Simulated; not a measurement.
```
K2PdBr6
1.0
    0.00000     5.09331     5.09331
    5.09331     0.00000     5.09331
    5.09331     5.09331     0.00000
K Pd Br
2 1 6
Cartesian
  2.54665   2.54665   2.54665
  7.63996   7.63996   7.63996
  0.00000   0.00000   0.00000
  2.46496   5.09331   5.09331
  7.72166   5.09331   5.09331
  5.09331   2.46496   5.09331
  5.09331   7.72166   5.09331
  5.09331   5.09331   2.46496
  5.09331   5.09331   7.72166
```

The cell is a database entry relaxed within its symmetry; it need not be the phase found at ambient conditions.

Is this relaxed cell dynamically stable according to harmonic phonons (finite displacements on a 2×2×2 mesh, DFT at the PBEsol level, k mesh 4×4×4)? If not, where is the strongest instability?

No. The softest mode is 28i cm⁻¹ at q = (0.000, 0.000, 0.000) in fractions of the reciprocal vectors of this cell, and 4 of the 8 wave vectors of the mesh carry a mode beyond 15i cm⁻¹.
